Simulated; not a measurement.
Cost and result by functional for the adsorption energy of OH on the 1x1 (10-10) surface of wurtzite GaN (cut with top plane Ga + N), one in a 2x1 cell, started at the site 'top Ga', in the program (plane waves, PAW). Single points on the PBE structure, on one kind of machine; costs are rough ratios of the slab run's core time (references not counted) to the cheapest single point. r2SCAN's cost holds its higher cutoff (500 against 420 eV). Differences are taken against r2SCAN for comparison alone: no measured value is at hand, so the table doesn't rank accuracy. The points keep PBE's geometry, so the relaxation of a polaron and the settling of charge on one site are left out.

Set-up: 34 atoms, 9.3 Å thick at the start under the adsorbate (thin: gaps and levels are the slab's own); mesh 3x4x1; 0.01 eV smearing; dipole correction on; 16 atoms held, the rest relaxed; no symmetry held; spin-polarised, ending with about 1.0 μB a cell; orders that need a larger cell were not tried, no spin-orbit, no U, no dispersion correction. At the end it is bonded to Ga. In PBE it is, or lies within 0.03 eV of, the lowest of the starts that converged. These notes are the PBE run's. r2SCAN: The program's check for a lower electronic state was not made. Adsorption energies are against H2O(g) − ½ H2(g). A negative adsorption energy means that the adsorbate is more stable on the surface than in its reference.

| functional | relative cost | adsorption energy (eV) | less r2SCAN (eV) |
|---|---|---|---|
| RPBE | 1 | 0.47 | 0.37 |
| r2SCAN | 1 | 0.10 | 0.00 |
| PBE (the relaxed run's value) | – | 0.44 | 0.34 |

The values span 0.37 eV, while the single points' costs differ by a factor of roughly 1. Differences are of unrounded values.

The program is an electronic-structure code.
